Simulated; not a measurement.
Consider YN in the rock salt structure (space group Fm-3m, No. 225; a = 4.856 Å). Axes: x, y, z lie along the cube axes.

It is then changed as follows: tensor shear ε_xy = −0.58 % (engineering shear γ = -0.0116), atoms relaxed at fixed cell.

Levels (PAW): PBEsol (420 eV, without spin-orbit coupling); r2SCAN (500 eV, no SOC); HSE06 (420 eV, no SOC).

One geometry, relaxed with PBEsol, under each level:

```json
[
 {"level": "PBEsol", "band gap": "0.05 eV", "lowest conduction level above the VBM at special points": "X 0.05 eV; T 0.05 eV; U₀ 2.32 eV; Y₀ 2.32 eV", "pressure": "0.01 GPa"},
 {"level": "r2SCAN", "band gap": "0.51 eV", "lowest conduction level above the VBM at special points": "X 0.51 eV; T 0.51 eV; U₀ 2.77 eV; Y₀ 2.77 eV", "pressure": "4.34 GPa"},
 {"level": "HSE06", "band gap": "?", "lowest conduction level above the VBM at special points": "?", "pressure": "–"}
]
```

### Question
Give the withheld HSE06 results.

### Answer

- HSE06, band gap: 1.02 eV
- HSE06, lowest conduction level above the VBM at special points: X 1.02 eV; T 1.02 eV; U₀ 3.41 eV; Γ 4.24 eV

Single points use the geometry relaxed with PBEsol. Their cutoffs differ, which shifts pressures a little. HSE06 gaps are upper bounds (no full band path). The cells carry an imposed strain or load. Stability against distortions was not tested. The base started in Pnma and relaxed to Fm-3m at this level. A zero or small gap of YN can be the functional's error rather than a property of the material. Labels are those of the standard path for the cell's own space group.
